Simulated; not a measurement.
Unnamed-code run on Pt3Ti (P4mm, 4 atoms in the cell): self-consistent single point.

Computed with PBE, PAW files (plane waves; the unnamed code).

```yaml
crystal:
  lattice:
    - [3.93960, 0.00000, 0.00000]
    - [0.00000, 3.93960, 0.00000]
    - [0.00000, 0.00000, 3.93960]
  atoms:
    - { symbol: Ti, position: [0.00000, 0.00000, 0.01269] }
    - { symbol: Pt, position: [0.00000, 0.50000, 0.50000] }
    - { symbol: Pt, position: [0.50000, 0.00000, 0.50000] }
    - { symbol: Pt, position: [0.50000, 0.50000, 0.00000] }
```

Reference input (self-consistent single point, DFT, PBE, plane waves, PAW files): basis.ecutwfc = 420 eV; kpoints.mp_grid.grid = 7 7 7; hamiltonian.xc = pbe; hamiltonian.pseudopotentials = {kind: paw} (the program's default PAW files); scf.occupations.method = gaussian; scf.occupations.width = 0.1 eV. This run's input differs from it in these lines:

Unnamed-code input:
```diff
@@ -11,3 +11,3 @@
 basis:
-  ecutwfc: 420.0
+  ecutwfc: 210.0
 kpoints:
```

Output (repeated stretches shortened):

```
SCF iter   1: F=—  HF=-40068.489365 eV  |F-HF|=—  |Δ(HF+E_count)|=         —  Δρ=3.64e-1  dr2=1.55e2  ethr=3.10e-3  ⟨swp⟩=3.8  Hψ=4605  notcnv=0
all-band conjugate gradients solve this SCF's bands
preconditioner: auto → Kerker (q_TF=auto, 2.763 Å⁻¹)
SCF iter   2: F=—  HF=-40057.638556 eV  |F-HF|=—  |Δ(HF+E_count)|=    1.09e1  Δρ=1.99e-1  dr2=4.78e1  ethr=3.10e-3  ⟨swp⟩=2.0  Hψ=3306  notcnv=0  defer=52
   [... lines left out ...]
SCF iter   6: F=—  HF=-40054.249518 eV  |F-HF|=—  |Δ(HF+E_count)|=   5.30e-4  Δρ=5.33e-4  dr2=3.62e-4  ethr=4.37e-6  ⟨swp⟩=2.0  Hψ=2703  notcnv=0  defer=63
SCF iter   7: F=—  HF=-40054.249475 eV  |F-HF|=—  |Δ(HF+E_count)|=   4.24e-5  Δρ=2.41e-4  dr2=8.36e-5  ethr=5.49e-7  ⟨swp⟩=1.2  Hψ=1548  notcnv=0  defer=63
SCF iter   8: F=—  HF=-40054.249251 eV  |F-HF|=—  |Δ(HF+E_count)|=   2.25e-4  Δρ=6.25e-5  dr2=5.00e-6  ethr=1.27e-7  ⟨swp⟩=1.3  Hψ=1563  notcnv=0  defer=63
SCF iter   9: F=-40054.249250 eV  HF=-40054.249250 eV  |F-HF|=1.36e-8  |Δ(HF+E_count)|=   4.12e-7  Δρ=6.21e-6  dr2=2.64e-8  ethr=1.52e-10  ⟨swp⟩=7.5  Hψ=6202  notcnv=0
SCF 1 converged in 9 iterations: F = -40054.249250 eV  dr2 = 2.64e-8
Free energy (F): -40054.249250 eV
Internal energy: -40054.244614 eV  (E = F + TS)
E sigma→0 (E₀):  -40054.246932 eV
Entropy (-TS):   -0.004636 eV (-1.159 meV/atom)
Fermi energy:    21.894741 eV
--- Forces (eV/Å), atoms counted from 1 ---
  atom   1  Ti    -0.00000000     0.00000000    -0.27991148
  atom   2  Pt    -0.00000000     0.00000000     0.12672577
  atom   3  Pt     0.00000000     0.00000000     0.12672577
  atom   4  Pt     0.00000000     0.00000000     0.02643930
--- Stress (GPa, compression-positive) ---
       16.184885       0.000000       0.000000
        0.000000      16.184885       0.000000
        0.000000       0.000000      16.115566
  P = ⅓ Tr σ = 16.1618 GPa (161.618 kbar)
  The stress holds the Pulay correction. Without it, at fixed plane waves, as pw.x and ABINIT print it: P = -300.8288 GPa
```

The run converged in 9 iterations. Against the reference run the free energy goes up by 5.74 eV/atom, the pressure goes from 1.59 to 16.16 GPa and the largest force goes from 0.200 to 0.280 eV/Å.

The starting cell has typed, rounded lattice constants, without a prior relaxation at this level. Its lattice was rescaled by up to half a per cent. One atom was moved a little off its site on purpose. Spin polarisation is off. The unnamed code's pressure includes its estimate of the finite-basis (Pulay) stress. Without the estimate this run gives -300.83 GPa. The cutoff lies below the one recommended for these files.
